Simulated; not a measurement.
SnS under a change: biaxial strain −2.20 %, plane normal [001], relaxed out of plane

Consider SnS in the GeS type structure (space group Pnma, No. 62; a = 11.155 Å, b = 4.000 Å, c = 4.261 Å). Axes: x, y, z lie along a, b, c of the conventional cell.

One thing is altered: compressive biaxial strain of 2.20 % in the plane normal to [001], as in epitaxy on a mismatched substrate; the out-of-plane cell vector and the atoms relax.

Method: PBE-D3(BJ), scalar-relativistic without spin-orbit coupling, earlier PAW set. Γ-centred 3×8×8 mesh (along a, b, c), Fermi–Dirac width 0.05 eV, for the changed cell.

```tsv
quantity	base	changed	shift
volume per atom	23.77 Å³	23.49 Å³	-0.28 Å³
space group	Pnma (No. 62)	Pnma (No. 62)	–
shortest interatomic distance	4.992 bohr	5.007 bohr	+0.015 bohr
pressure (mean of the normal stresses, compression positive)	0.00 GPa	0.87 GPa	+0.87 GPa
band gap	0.70 eV	0.64 eV	not resolved
smallest direct gap	0.85 eV	0.74 eV	not resolved
width of the top valence band	1.79 eV	1.71 eV	-0.072 eV
electron mass (principal values)	0.13, 0.21, 2.7 mₑ (off the special points)	0.10, 0.20, 0.55 mₑ (off the special points)	–
out-of-plane strain	–	+3.32 %	–
ratio −ε⊥/ε∥	–	1.51	–
mean in-plane stress (compression positive)	–	+1.3 GPa	–
```

Cost of the whole job for the changed cell (relaxation, final SCF and bands): very roughly 4 core-minutes.

Band edges are the extreme levels among coarsely spaced points of the band path, and the points differ between the two cells: the lowest conduction level was found at 0.33 b* in the base and 0.29 b* in the changed cell. The true minimum can lie between points, so both gaps are upper bounds and their small differences are not resolved. Masses are band curvatures over ±0.01 Å⁻¹ around these sampled points, so their change partly reflects the different points. Whether these cells are dynamically stable was not tested.
